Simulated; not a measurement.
Take Mg2Ge in the anti-fluorite structure (space group Fm-3m, No. 225; a = 6.3644 Å) as the base. Axes: x, y, z lie along the cube axes.

Method: PBEsol (PAW; 420 eV plane waves; no spin-orbit coupling).

One thing is altered: the cell is scaled by 0.9886 in all directions; the atoms relax in the strained cell.

Q: Predict the stress tensor and what it implies for the stiffness.

A: Stress of the strained cell less that of the base (GPa, compression positive):
```
   1.94    0.00    0.00
   0.00    1.94    0.00
   0.00    0.00    1.94
```

Then B = −ΔP/(ΔV/V₀) with ΔV/V₀ = -0.0338 gives secant stiffness values (nonlinear terms included at this strain): B ≈ 57 GPa.

As a check, the harmonic strain energy −½ V₀ Δσ:ε is 4.4 meV/atom; the computed energy rise is 4.3 meV/atom.

Stability against distortions was not tested.
